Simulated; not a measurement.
A structure of Y 3C with extrinsic stacking, 10 layers (in a parent form that need not be the stable one) off equilibrium:

```
CELL_PARAMETERS angstrom
      3.58449     0.00000     0.00000
     -1.79224     3.10426     0.00000
      0.00000     0.00000    29.26722
ATOMIC_POSITIONS crystal
  Y  0.00000 0.00000 0.00000
  Y  0.33333 0.66667 0.10000
  Y  0.66667 0.33333 0.20000
  Y  0.00000 0.00000 0.30000
  Y  0.33333 0.66667 0.40000
  Y  0.66667 0.33333 0.50000
  Y  0.00000 0.00000 0.60000
  Y  0.33333 0.66667 0.70000
  Y  0.66667 0.33333 0.80000
  Y  0.33333 0.66667 0.90000
```

Method: PBE (plane waves to 420 eV, PAW). Scalar-relativistic, without spin–orbit coupling. Its k-point mesh 27×27×5, Fermi–Dirac width 0.1 eV.

Problem. What forces act on the atoms (eV/Å, in the order given), and what is the pressure?

Solution. 
```
atom     Fx     Fy      Fz
----  -----  -----  ------
Y1    0.000  0.000   0.004
Y2    0.000  0.000  -0.058
Y3    0.000  0.000   0.009
Y4    0.000  0.000   0.000
Y5    0.000  0.000   0.000
Y6    0.000  0.000   0.000
Y7    0.000  0.000  -0.009
Y8    0.000  0.000   0.058
Y9    0.000  0.000  -0.004
Y10   0.000  0.000   0.000
```

Pressure: 0.04 GPa.
